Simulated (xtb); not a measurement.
xtb 6.7.1, GFN2-xTB: Ba(OMe)(fmdH)(dme) (C[O][Ba]12([NH]C=[NH]->1)<-[O](C)CC[O]->2C), 28 atoms. The geometry is a generated start, not checked to be a minimum at this level.

```
Property                                                                                                       Result
------------------------  -------------------------------------------------------------------------------------------
method                                                                                                       GFN2-xTB
--acc                                                                                                     1 (default)
--etemp (K)                                                                                             300 (default)
detailed input (--input)  none: ANC optimiser, Lindh (1995) Hessian, microcycle=20, maxdispl=1.0, hlow=0.01 (default)
basis functions                                                                                                    70
valence electrons                                                                                                  70
```

```xyz
28

Ba    -0.8788     0.1789     0.8343
O     -1.0631    -0.1933    -1.2071
C     -1.5227    -0.4187    -2.4754
H     -2.2547     0.3386    -2.7983
H     -0.6962    -0.3975    -3.2118
H     -2.0127    -1.4028    -2.5686
C     -2.3958     1.2249     2.8939
N     -2.4042    -0.0612     2.7019
N     -1.7452     2.0383     2.1151
H     -2.9572     1.6387     3.7465
H     -2.9577    -0.5542     3.3901
H     -1.8388     3.0075     2.3933
C      1.1250     2.2384    -0.8463
O      1.4069     1.1878     0.0489
C      1.9652     0.0778    -0.6181
C      2.2063    -1.0241     0.4056
O      1.0335    -1.7020     0.7884
C      0.6225    -2.6836    -0.1446
H      0.6701     3.0395    -0.2657
H      0.4220     1.9069    -1.6159
H      2.0457     2.6020    -1.3194
H      2.9155     0.3623    -1.0910
H      1.2663    -0.2704    -1.3813
H      2.5962    -0.5597     1.3183
H      2.9464    -1.7393     0.0205
H      0.2552    -2.2316    -1.0658
H     -0.1951    -3.2300     0.3201
H      1.4451    -3.3733    -0.3675
```

The structure is relaxed from this start with --opt LEVEL for the levels crude, sloppy, loose, lax, normal, tight, vtight, extreme, once each. Up to the end of the extreme run atoms move by at most 0.11 Å along an axis.

Problem. Choose the cheapest level whose final energy lies within 1 meV of that of extreme.

Solution. normal: 8 cycles against 22, ending 0.32 meV above.

| level | cycles | energy above the extreme run (meV) | gradient norm (eV/Å) |
|---|---|---|---|
| crude | 1 | 2.9 | 0.16 |
| sloppy | 1 | 2.9 | 0.16 |
| loose | 1 | 2.9 | 0.16 |
| lax | 4 | 1.3 | 0.10 |
| normal | 8 | 0.32 | 0.027 |
| tight | 11 | 0.18 | 0.0074 |
| vtight | 22 | under 0.01 | 0.0015 |
| extreme | 22 | — | 0.0015 |
